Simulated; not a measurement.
Step 7 of a relaxation of a melt-quenched model of amorphous Si₂₄O₅₁Sb₂. It is a model cell: composition and starting density were chosen by hand, and all elements were melted together.

```
CELL_PARAMETERS angstrom
     10.44047     0.04184     0.25806
      0.04184    10.94213    -0.21295
      0.25806    -0.21295    10.28693
ATOMIC_POSITIONS crystal
  Si 0.53630 0.40028 0.28692
  Si 0.87070 0.56138 0.07461
  Si 0.94563 0.38898 0.53983
  Si 0.56626 0.25989 0.78018
  Si 0.72195 0.31505 0.03850
  Si 0.42355 0.67036 0.00593
  Si 0.40841 0.91967 0.89047
  Si 0.95571 0.16866 0.10969
  Si 0.69051 0.77278 0.11312
  Si 0.12558 0.04863 0.26401
  Si 0.13363 0.96853 0.99166
  Si 0.38364 0.65771 0.28591
  Si 0.06752 0.90975 0.53279
  Si 0.57273 0.99241 0.64292
  Si 0.80986 0.83648 0.65573
  Si 0.57892 0.68919 0.57276
  Si 0.28054 0.69721 0.55227
  Si 0.33731 0.40477 0.92325
  Si 0.04213 0.41367 0.24008
  Si 0.91602 0.78417 0.92763
  Si 0.28370 0.29912 0.20870
  Si 0.65942 0.42810 0.55271
  Si 0.18732 0.45932 0.68726
  Si 0.57359 0.85009 0.36821
  O  0.24084 0.59296 0.65324
  O  0.42841 0.73507 0.58361
  O  0.97600 0.09139 0.24006
  O  0.03315 0.08919 0.98981
  O  0.27469 0.63946 0.40249
  O  0.92937 0.63761 0.95196
  O  0.89734 0.81229 0.77623
  O  0.93153 0.24488 0.57567
  O  0.64816 0.26672 0.90970
  O  0.56663 0.71084 0.04741
  O  0.10784 0.22868 0.78000
  O  0.72676 0.96605 0.66529
  O  0.41421 0.30887 0.28696
  O  0.41410 0.30099 0.81920
  O  0.76758 0.64979 0.15871
  O  0.64331 0.73607 0.43545
  O  0.06864 0.02243 0.64420
  O  0.56580 0.54431 0.58286
  O  0.19585 0.41957 0.25462
  O  0.46474 0.92496 0.73117
  O  0.03860 0.45808 0.64215
  O  0.98518 0.39038 0.38561
  O  0.63759 0.34687 0.67865
  O  0.80956 0.46440 0.55167
  O  0.69314 0.73486 0.66826
  O  0.25405 0.98034 0.88656
  O  0.49415 0.98588 0.98788
  O  0.26487 0.34704 0.60431
  O  0.61990 0.36866 0.41232
  O  0.31016 0.32068 0.05056
  O  0.04934 0.84750 0.96309
  O  0.33008 0.66204 0.14008
  O  0.17784 0.81088 0.56836
  O  0.92071 0.85054 0.53436
  O  0.80833 0.19613 0.07431
  O  0.55259 0.13686 0.68817
  O  0.81197 0.43437 0.01106
  O  0.48976 0.54375 0.28815
  O  0.21214 0.44581 0.84470
  O  0.55547 0.96267 0.48284
  O  0.79009 0.83990 0.01159
  O  0.43843 0.79600 0.31834
  O  0.01932 0.30188 0.13402
  O  0.17825 0.95977 0.14180
  O  0.62220 0.35977 0.15604
  O  0.66139 0.87222 0.23571
  O  0.42604 0.52543 0.94643
  O  0.37470 0.76766 0.90495
  O  0.11846 0.97289 0.39724
  O  0.21768 0.17164 0.25921
  O  0.98060 0.53304 0.17774
  Sb 0.94558 0.14699 0.73323
  Sb 0.26342 0.18376 0.67812
```

Level of theory: PBE, scalar-relativistic without spin-orbit coupling (plane waves to 420 eV, PAW). Sampling: the zone centre alone; Fermi-Dirac width 0.02 eV; no spin polarisation.

Question: Give the forces on the atoms.

Answer: 
| atom | Fx | Fy | Fz |
|---|---|---|---|
| Si1 | 0.08 | -0.11 | 0.01 |
| Si2 | -0.04 | -0.01 | 0.15 |
| Si3 | -0.28 | -0.16 | 0.04 |
| Si4 | 0.09 | -0.05 | -0.10 |
| Si5 | -0.08 | 0.10 | 0.21 |
| Si6 | 0.04 | -0.09 | 0.27 |
| Si7 | -0.38 | -0.28 | -0.60 |
| Si8 | -0.13 | 0.04 | -0.03 |
| Si9 | 0.04 | -0.05 | 0.04 |
| Si10 | -0.07 | 0.07 | 0.06 |
| Si11 | -0.01 | 0.02 | 0.15 |
| Si12 | 0.10 | -0.02 | -0.03 |
| Si13 | 0.16 | -0.12 | 0.13 |
| Si14 | -0.01 | 0.03 | -0.09 |
| Si15 | -0.41 | -0.07 | -0.19 |
| Si16 | 0.04 | 0.15 | -0.09 |
| Si17 | 0.07 | -0.05 | -0.07 |
| Si18 | -0.07 | -0.05 | 0.25 |
| Si19 | -0.12 | 0.11 | 0.09 |
| Si20 | -0.14 | -0.11 | 0.04 |
| Si21 | 0.01 | 0.15 | -0.02 |
| Si22 | 0.20 | -0.06 | -0.11 |
| Si23 | -0.30 | 0.21 | 0.05 |
| Si24 | -0.10 | 0.08 | 0.10 |
| O25 | 0.01 | 0.00 | 0.02 |
| O26 | 0.04 | -0.03 | 0.01 |
| O27 | 0.10 | -0.04 | 0.06 |
| O28 | 0.04 | -0.08 | -0.08 |
| O29 | -0.04 | 0.02 | 0.07 |
| O30 | 0.01 | 0.09 | -0.09 |
| O31 | 0.16 | 0.03 | 0.19 |
| O32 | -0.05 | 0.03 | 0.06 |
| O33 | -0.08 | -0.01 | -0.07 |
| O34 | -0.04 | 0.01 | -0.06 |
| O35 | -0.01 | 0.03 | 0.00 |
| O36 | 0.13 | -0.02 | 0.05 |
| O37 | -0.03 | -0.02 | 0.00 |
| O38 | 0.09 | 0.01 | -0.02 |
| O39 | -0.02 | 0.02 | -0.04 |
| O40 | -0.04 | -0.13 | 0.04 |
| O41 | -0.17 | 0.03 | -0.14 |
| O42 | -0.03 | 0.01 | 0.06 |
| O43 | 0.13 | -0.06 | -0.06 |
| O44 | -0.09 | -0.02 | 0.32 |
| O45 | 0.15 | 0.02 | 0.08 |
| O46 | -0.01 | 0.01 | -0.01 |
| O47 | -0.05 | 0.08 | 0.02 |
| O48 | -0.01 | -0.01 | 0.01 |
| O49 | 0.04 | 0.04 | 0.00 |
| O50 | 0.21 | -0.09 | 0.02 |
| O51 | 0.21 | 0.09 | 0.24 |
| O52 | 0.12 | 0.00 | -0.12 |
| O53 | -0.03 | 0.04 | 0.03 |
| O54 | 0.00 | 0.06 | -0.12 |
| O55 | 0.06 | 0.04 | -0.01 |
| O56 | 0.05 | -0.01 | -0.09 |
| O57 | -0.13 | 0.13 | -0.04 |
| O58 | 0.07 | 0.00 | -0.01 |
| O59 | 0.06 | -0.04 | 0.00 |
| O60 | 0.02 | -0.02 | 0.05 |
| O61 | 0.01 | -0.01 | -0.06 |
| O62 | -0.04 | 0.10 | -0.01 |
| O63 | 0.03 | -0.07 | -0.05 |
| O64 | 0.01 | -0.03 | 0.02 |
| O65 | 0.05 | 0.00 | -0.05 |
| O66 | 0.00 | 0.00 | -0.02 |
| O67 | 0.05 | -0.03 | -0.04 |
| O68 | -0.02 | 0.01 | -0.02 |
| O69 | 0.02 | 0.05 | -0.05 |
| O70 | 0.03 | -0.01 | -0.09 |
| O71 | 0.02 | 0.04 | 0.00 |
| O72 | 0.02 | 0.26 | -0.05 |
| O73 | -0.01 | 0.04 | -0.08 |
| O74 | -0.05 | -0.11 | -0.01 |
| O75 | 0.02 | -0.03 | -0.05 |
| Sb76 | 0.26 | 0.08 | -0.11 |
| Sb77 | 0.06 | -0.23 | 0.04 |
(forces in eV/Å)
